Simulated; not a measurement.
Migration barriers of interstitials in covalent semiconductors: PBE bands (plane waves to 420 eV, PAW, climbing-image NEB) beside r2SCAN single points (500 eV) at the PBE geometries. Forward barriers of single hops from the lowest site run, static nuclei, no finite-size correction. The rows are a random draw from the bands that converged and passed our checks of state and shape. Saddle orders were checked for a part of the study's bands only and are not shown. Charge states are imposed.

```tsv
Defect	Route	Hop (Å), direction in the unit cell	End over start, densest mesh run (eV)	Cell and PBE mesh	r2SCAN k-points	PBE (eV)
interstitial Be in 2H silicon carbide, charge +2	Be moves farthest	2.53 along (0.00, 0.00, 0.50)	0.00	72 sites, Γ	same mesh	1.75
interstitial Be in 4H silicon carbide, charge +2	Be moves farthest	2.80 along (0.00, 0.00, 0.28)	0.80	72 sites, Γ	same mesh	2.55
interstitial Al in zinc-blende AlP, charge +3	Al moves farthest	2.38 along (-0.25, 0.25, 0.25)	0.85	64 sites, 2×2×2 shifted	same mesh	1.27
interstitial Na in silicon, charge +1	Na moves farthest	2.36 along (0.25, -0.25, -0.25)	0.00	64 sites, 2×2×2 shifted	same mesh	1.11
interstitial O in zinc-blende InP, charge 0	O moves farthest	1.22 along (0.14, 0.00, -0.14)	0.00	64 sites, one k-point at (0.250, 0.250, 0.250)	same mesh	1.06
interstitial Be in 4H silicon carbide, charge +2	Be moves farthest	3.10 along (1.00, 0.00, 0.00)	0.00	72 sites, Γ	same mesh	2.50
interstitial O in zinc-blende AlP, charge -2	O moves farthest	3.89 along (0.00, 0.50, 0.50)	0.00	64 sites, 2×2×2 shifted	same mesh	2.35
interstitial Mg in zinc-blende AlP, charge +2	Mg moves farthest	2.38 along (-0.25, -0.25, -0.25)	0.32	64 sites, 2×2×2 shifted	same mesh	1.13
```

### Question
What does r2SCAN give for each row, and how does it differ from PBE over these rows?

### Answer
In the order of the rows: 1.81, 2.68, 1.39, 1.19, 1.07, 2.67, 2.65, 1.24 eV. Against PBE it lies higher in 7 of 8 rows and lower in 0 (differences over 0.03 eV). The mean difference is +0.12 eV (median +0.11) and the mean size 0.12 eV; the largest, +0.30 eV, is in row 7.
